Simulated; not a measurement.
# A computed series for ZnInGaO4: response to strain

Start from an ordered model of ZnInGaO4 (space group R3m, No. 160), with Ga and Zn in separate layers. In the real crystal, Ga and Zn share these sites at random.

```yaml
crystal:
  lattice:
    - [1.65551, 0.95581, 8.58742]
    - [-1.65551, 0.95581, 8.58742]
    - [0.00000, -1.91161, 8.58742]
  atoms:
    - { symbol: In, position: [0.99693, 0.99693, 0.99693] }
    - { symbol: Ga, position: [0.21290, 0.21290, 0.21290] }
    - { symbol: Zn, position: [0.78126, 0.78126, 0.78126] }
    - { symbol: O, position: [0.13652, 0.13652, 0.13652] }
    - { symbol: O, position: [0.87896, 0.87896, 0.87896] }
    - { symbol: O, position: [0.28862, 0.28862, 0.28862] }
    - { symbol: O, position: [0.70480, 0.70480, 0.70480] }
```

Cartesian axes are those of the cell as printed.

Strains are applied to the cell and any free atomic positions relax; under biaxial strain the out-of-plane vector relaxes too.

All numbers come from r2SCAN (PAW, spin-orbit coupling left out), earlier PAW set.

Notes on the quantities. pressure: mean of the normal stresses, compression positive.

```csv
variant,band gap,shortest interatomic distance,pressure
base,1.77 eV,1.912 Å,0.00 GPa
"biaxial strain +0.38 %, plane normal [001], relaxed out of plane",1.77 eV,?,-0.72 GPa
"biaxial strain +0.69 %, plane normal [001], relaxed out of plane",1.77 eV,?,?
"biaxial strain +1.00 %, plane normal [001], relaxed out of plane",1.76 eV,1.931 Å,-1.82 GPa
isotropic strain +0.84 %,1.67 eV,1.928 Å,?
```

Question: Some entries are withheld; estimate them.

Answer: 
- biaxial strain +0.38 %, plane normal [001], relaxed out of plane, shortest interatomic distance: 1.919 Å
- biaxial strain +0.69 %, plane normal [001], relaxed out of plane, shortest interatomic distance: 1.925 Å
- biaxial strain +0.69 %, plane normal [001], relaxed out of plane, pressure: -1.28 GPa
- isotropic strain +0.84 %, pressure: -4.27 GPa

No phonon test of stability was made.
